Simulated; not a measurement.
Start from GaS in the beta-GaS type structure (space group P6_3/mmc, No. 194; a = 3.534 Å, c = 15.039 Å; layered, stacked along the Cartesian z axis). Axes: x lies along a and z along c of the hexagonal cell.

Structures relaxed with PBEsol-D3(BJ), no spin-orbit coupling.

Base:

Simulated powder pattern, Cu Kα1, λ = 1.54056 Å (kinematic, ideal powder, no thermal factors, no anomalous dispersion; the 8 strongest lines at most, above 2 %, up to 2θ = 90°):

| 2θ (°) | I/Imax (%) | hkl |
|---|---|---|
| 11.76 | 67 | (002) |
| 23.64 | 68 | (004) |
| 29.15 | 100 | (100) |
| 29.76 | 99 | (101) |
| 34.30 | 44 | (103) |
| 42.08 | 76 | (105) |
| 51.69 | 75 | (110) |
| 51.96 | 93 | (107) |

It is then changed as follows: uniaxial stress, 5 GPa compression along x; all other stress components relax to zero.

Problem. How do the reflections move or split?

Solution. 
Simulated powder pattern, Cu Kα1, λ = 1.54056 Å (kinematic, ideal powder, no thermal factors, no anomalous dispersion; the 8 strongest lines at most, above 2 %, up to 2θ = 90°):

| 2θ (°) | I/Imax (%) | hkl |
|---|---|---|
| 11.68 | 100 | (002) |
| 23.48 | 96 | (004) |
| 28.87 | 48 | (010) |
| 30.01 | 91 | (100) |
| 30.60 | 95 | (101) |
| 42.56 | 71 | (105) |
| 51.88 | 71 | (110) |
| 52.24 | 89 | (107) |

The indices refer to the base's conventional cell; one index is shown for lines that coincide. The space group is now Cmcm (No. 63).

Load acts through the strain it causes; cell and atoms are relaxed under it. Stability under load was not tested beyond the relaxation.
